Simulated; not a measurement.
AlAs under load (space group I-4m2), r2SCAN with spin-orbit coupling, rigid bands. Condition of this run: uniaxial stress zz = -2 GPa (compression positive) (the target of the relaxation). Band gap 1.63 eV, N_c = 1.18e19 cm⁻³ and N_v = 8.68e18 cm⁻³ at 300 K, conductivity masses along z (a = (0.00, 2.82, 2.91) Å; b = (2.82, 0.00, 2.91) Å; c = (2.82, 2.82, 0.00) Å) of 0.265 mₑ (electrons) and 0.677 mₑ (holes). Take k_BT = 0.02585 eV.

**Question.** Find the intrinsic carrier density and the intrinsic Fermi level.

**Answer.** n_i = √(N_c N_v) exp(−E_g/2k_BT) = 1.01e19 × exp(−31.53) = 2.1e5 cm⁻³. The level lies (k_BT/2) ln(N_v/N_c) = -4 meV from mid-gap (positive towards the conduction band). Each 0.1 eV added to the gap lowers n_i by a factor of 6.9.

**Question.** A film of it is 8 nm thick, with its normal along the direction named. Estimate the confinement energies in an infinite well.

**Answer.** ħ²π²/(2m t²) = 0.376 eV·nm²/(m/mₑ × t²) gives 22.2 meV for electrons and 8.68 meV for holes, so the gap would widen to about 1.66 eV. Finite barriers and nonparabolic bands lower this, and with several valleys or bands the heaviest mass along the normal sets the lowest level, not this average.

**Question.** What thermal injection velocity √(2k_BT/πm) limits a ballistic channel along the direction named?

**Answer.** 1.05e7 cm/s for electrons and 6.54e6 cm/s for holes, a ratio of √(m_h/m_e) = 1.60, for dilute carriers.

Rigid bands with the computed gap; masses take one relaxation time for all states.
